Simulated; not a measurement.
Data:

```
BN
1.0
    2.62711     0.00000     0.00000
    0.00000     2.62711     0.00000
    1.31356    -1.31356     1.79259
B N
1 1
Direct
  0.00000   0.00000   0.00000
  0.75000   0.75000   0.50000
```

No spin polarisation.

Method: PBE (plane waves to 420 eV, PAW, no spin-orbit coupling). Settings: 16×16×16 k-points, 0.05 eV Fermi–Dirac smearing.

Task: Predict the smallest direct gap and electron mass.

Result: The smallest direct gap is 8.24 eV and the electron mass is 0.88 mₑ along k, 0.31 mₑ across (at X).

The cells carry an imposed strain or load. Masses are band curvatures over ±0.01 Å⁻¹ around the edge. Along k means along the line from Γ to the band edge. Whether these cells are dynamically stable was not tested. The cell was made from BN in the zinc blende structure (space group F-43m, No. 216) by this change: biaxial strain +2.50 %, plane normal [001], relaxed out of plane.

The program is a first-principles code.
